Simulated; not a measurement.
**rock-salt TaN (1 1 1) on corundum (0 0 1), 1 O added to 3 surface sites at each interface (film strained to the substrate, started from cuts of the bulks and a machine-learned relaxation)**

A periodic stack without vacuum, rock-salt TaN (1 1 1) on corundum (0 0 1), 1 O added to 3 surface sites at each interface (film strained to the substrate, started from cuts of the bulks and a machine-learned relaxation): substrate slab Al36O54, film N28Ta28O2, surface cells [[-1, 1], [-2, -1]] and [[-3, 2], [-2, -1]], film strained by +0.8 and +0.8 %, outermost planes Al/Al and N/Ta as cut, which need not be the usual terminations and can put a slab off its formula.

The start was prepared with a machine-learned potential, and the result is one local minimum, with the in-plane cell held and forces under 0.04 eV/Å; the film can end far from its bulk form.

Calculation: PBE (plane waves to 420 eV, PAW). Scalar-relativistic, without spin–orbit coupling; the runs are not spin-polarised; PBE gaps are too small against experiment. Its k-point mesh 4×4×1, Fermi–Dirac width 0.05 eV.

* **interface area**: 60.1 Å²
* **period**: 27.30 Å
* **gaps between the outermost atoms at the two interfaces**: 1.79 and 1.39 Å, both measured from Al to the single added O. The film's own N and Ta lie farther away. At the first interface the film has largely come off the substrate, and only this O and a Ta atom pulled out of the film stand in the open space
* **Al–Ta contacts across the interfaces within 1.22 times the sum of covalent radii**: 12, mean 3.29 Å
* **O–Ta contacts across the interfaces within 1.22 times the sum of covalent radii**: 3, mean 2.12 Å
* **Al–O contacts across the interfaces within 1.22 times the sum of covalent radii**: 1, mean 1.79 Å

```
CELL_PARAMETERS angstrom
      8.32380     0.00169     0.29536
      4.16359     7.21342     0.05868
     -1.79265    -2.34588    27.28677
ATOMIC_POSITIONS crystal
  Al 0.65082 0.71567 0.09094
  Al 0.34622 0.36954 0.08533
  Al 0.99712 0.07183 0.08715
  Al 0.66700 0.36916 0.02035
  Al 0.34108 0.02289 0.02163
  Al 0.01190 0.70659 0.05535
  Al 0.99507 0.38366 0.07221
  Al 0.67384 0.05020 0.07089
  Al 0.34220 0.70670 0.07385
  Al 0.65929 0.40841 0.15480
  Al 0.32568 0.07670 0.15197
  Al 0.99345 0.74412 0.15519
  O  0.44767 0.46751 0.04806
  O  0.10622 0.14429 0.04445
  O  0.79503 0.83130 0.02256
  O  0.76211 0.50085 0.05026
  O  0.44811 0.15090 0.04634
  O  0.15622 0.78171 0.02669
  O  0.89503 0.30248 0.12484
  O  0.57105 0.95651 0.12258
  O  0.20304 0.62622 0.11157
  O  0.19737 0.30220 0.12143
  O  0.89929 0.92809 0.10787
  O  0.52352 0.63257 0.12633
  O  0.89575 0.62605 0.11172
  O  0.56927 0.25993 0.12392
  O  0.22106 0.93511 0.12164
  O  0.11588 0.46234 0.03114
  O  0.79885 0.14935 0.04461
  O  0.46226 0.80876 0.04814
  Al 0.64785 0.44857 0.25349
  Al 0.31558 0.11466 0.25274
  Al 0.98218 0.78161 0.25352
  Al 0.99696 0.40650 0.17338
  Al 0.64267 0.09111 0.17357
  Al 0.32859 0.75688 0.17432
  Al 0.65319 0.77401 0.23407
  Al 0.31522 0.44262 0.23488
  Al 0.98408 0.10628 0.23409
  Al 0.97594 0.47164 0.31490
  Al 0.64268 0.13779 0.31507
  Al 0.31055 0.80413 0.31498
  O  0.75825 0.53243 0.20125
  O  0.41537 0.20150 0.20212
  O  0.09122 0.86146 0.20024
  O  0.75867 0.21931 0.20122
  O  0.42577 0.89478 0.20217
  O  0.08696 0.55825 0.20048
  O  0.54306 0.69181 0.28126
  O  0.20821 0.35849 0.28160
  O  0.87666 0.02397 0.28144
  O  0.85024 0.68919 0.28114
  O  0.51725 0.35498 0.28161
  O  0.18413 0.02053 0.28145
  O  0.87852 0.32946 0.28139
  O  0.54707 0.99589 0.28129
  O  0.21110 0.66357 0.28141
  O  0.44639 0.53081 0.20186
  O  0.11953 0.19136 0.20217
  O  0.78526 0.86625 0.20027
  Al 0.97085 0.50645 0.41085
  Al 0.63079 0.17777 0.41120
  Al 0.30001 0.83747 0.41097
  Al 0.64108 0.81158 0.33205
  Al 0.30764 0.47775 0.33358
  Al 0.97509 0.14392 0.33180
  Al 0.63195 0.50336 0.40129
  Al 0.30156 0.17286 0.40120
  Al 0.97103 0.83421 0.40123
  Al 0.63086 0.85448 0.44905
  Al 0.29445 0.52729 0.46377
  Al 0.96414 0.18795 0.44900
  O  0.07141 0.59388 0.36131
  O  0.74205 0.25925 0.36229
  O  0.40830 0.92691 0.36250
  O  0.07567 0.28158 0.36214
  O  0.74328 0.94815 0.36261
  O  0.41038 0.61693 0.36127
  O  0.52572 0.41019 0.44105
  O  0.19954 0.07221 0.44215
  O  0.86600 0.73933 0.44250
  O  0.84282 0.42019 0.44209
  O  0.50934 0.08668 0.44259
  O  0.17806 0.74682 0.44062
  O  0.51867 0.73023 0.44242
  O  0.18933 0.39792 0.44052
  O  0.85140 0.06389 0.44232
  O  0.76431 0.59212 0.36237
  O  0.43397 0.25479 0.36145
  O  0.09811 0.92551 0.36225
  N  0.00841 0.78304 0.62028
  N  0.59361 0.92661 0.62754
  N  0.87445 0.49450 0.62706
  N  0.44530 0.64337 0.62223
  N  0.73019 0.21800 0.62782
  N  0.30435 0.35157 0.62035
  N  0.14913 0.07644 0.62595
  N  0.92206 0.29150 0.71275
  N  0.50405 0.42254 0.71282
  N  0.78317 0.00546 0.70972
  N  0.33713 0.17377 0.70781
  N  0.63899 0.69803 0.71045
  N  0.18852 0.86982 0.70624
  N  0.04735 0.57532 0.71033
  N  0.81506 0.81007 0.79985
  N  0.39950 0.93509 0.80375
  N  0.64805 0.51748 0.80024
  N  0.25476 0.65678 0.80645
  N  0.51630 0.22567 0.79830
  N  0.12071 0.36315 0.80283
  N  0.98305 0.08063 0.80287
  N  0.74699 0.29260 0.89340
  N  0.26870 0.47296 0.89995
  N  0.60651 0.00207 0.89166
  N  0.12610 0.19155 0.89357
  N  0.42137 0.71900 0.89323
  N  0.99842 0.87264 0.89505
  N  0.88631 0.59168 0.90047
  Ta 0.96812 0.02111 0.65553
  Ta 0.53151 0.17419 0.65838
  Ta 0.81860 0.75059 0.66218
  Ta 0.38543 0.90026 0.66734
  Ta 0.66675 0.47401 0.65600
  Ta 0.25734 0.58477 0.59587
  Ta 0.11433 0.31662 0.65619
  Ta 0.86986 0.53981 0.76177
  Ta 0.42029 0.69357 0.75183
  Ta 0.73373 0.25050 0.76001
  Ta 0.27908 0.43112 0.75336
  Ta 0.57091 0.97507 0.74998
  Ta 0.16837 0.11434 0.75346
  Ta 0.03271 0.81953 0.75330
  Ta 0.76733 0.06406 0.84313
  Ta 0.34093 0.19646 0.85103
  Ta 0.63912 0.75269 0.84700
  Ta 0.19833 0.90865 0.85206
  Ta 0.48486 0.46075 0.85104
  Ta 0.05177 0.62564 0.84891
  Ta 0.90501 0.35511 0.84541
  Ta 0.66250 0.55765 0.93154
  Ta 0.21465 0.72754 0.95122
  Ta 0.53368 0.26514 0.93019
  Ta 0.12909 0.39842 0.95092
  Ta 0.38778 0.98310 0.92639
  Ta 0.97530 0.11693 0.94118
  Ta 0.80512 0.84700 0.94879
  O  0.27670 0.55598 0.52926
  O  0.90386 0.38206 0.96938
```
